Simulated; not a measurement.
# Thickness series in InSe

Take InSe in the beta-GaS type structure (space group P6_3/mmc, No. 194; a = 4.032 Å, c = 16.764 Å; layered, stacked along the Cartesian z axis) as the base.

Free-standing slabs normal to the stacking axis with 15 Å of vacuum; in-plane cell relaxed. A "layer" here is 2 atoms (one In, one Se), half of a real Se–In–In–Se sheet of InSe. So 2 layers are one complete sheet and 4 layers are two, while slabs of 1 and 3 layers are hypothetical cuts through In–In bonds that leave one face with bare In.

Method: PBE-D3(BJ) (PAW, without spin-orbit coupling).

Notes on the quantities. layer's space group: with vacuum; excess energy per area of both faces: slab less bulk energy over the cell's area: twice a surface energy; uncertain by up to 0.07 J/m².

| change | layer's space group | band gap | excess energy per area of both faces | shortest interatomic distance | in-plane lattice parameter a |
|---|---|---|---|---|---|
| base | – | 0.37 eV | – | 2.660 Å | 4.032 Å |
| 1 layer | P3m1 (No. 156) | zero | 1.36 J/m² | 2.717 Å | 4.199 Å |
| 2 layers | P-6m2 (No. 187) | (withheld) | 0.30 J/m² | 2.662 Å | (withheld) |
| 3 layers | P3m1 (No. 156) | zero | 1.5 J/m² | 2.673 Å | 4.074 Å |
| 4 layers | P-3m1 (No. 164) | 1.08 eV | 0.30 J/m² | 2.660 Å | 4.030 Å |

Task: Fill in the withheld entries from the trend.

Result: 
- 2 layers, band gap: 1.63 eV
- 2 layers, in-plane lattice parameter a: 4.028 Å

Slab and bulk use different k-meshes, which limits the precision of the excess energy. No phonon test of stability was made. The final runs are not spin-polarised.
